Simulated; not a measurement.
The structure below was relaxed with PBE (PAW, spin-orbit coupling left out), earlier PAW set.

```xyz
2
Lattice="0.0000 3.0662 3.0662 3.0662 0.0000 3.0662 3.0662 3.0662 0.0000" Properties=species:S:1:pos:R:3 pbc="T T T"
Pt     4.5993     4.5993     4.5993
Cd     0.0000     0.0000     0.0000
```

Q: Find the space group and the Wyckoff positions.

A: Space group F-43m (No. 216); a = b = c = 6.1323 Å, α = β = γ = 90.00°

```json
[
 {"atom": "Pt", "site": "4c", "symmetry": "-43m", "x": "0.2500", "y": "0.2500", "z": "0.2500"},
 {"atom": "Cd", "site": "4a", "symmetry": "-43m", "x": "0.0000", "y": "0.0000", "z": "0.0000"}
]
```

Q: Describe the coordination.

A: The crystal has 8 atoms in its conventional cell. Lattice parameters: a = b = c = 6.1323 Å, α = β = γ = 90.00°. Pt is surrounded by 4 Cd at 2.655 Å (tetrahedral). Cd is coordinated by 4 Pt at 2.655 Å (tetrahedral). (Neighbours: up to the widest gap in distance over summed covalent radii, below 1.35, at either atom.)

Spin-orbit coupling, missing from the scalar runs, can matter with Pt. Stability against distortions was not tested. The final runs are not spin-polarised. The cell was made from CdTe by this change: Te → Pt; the result is a hypothetical phase, not in the database extracts checked.
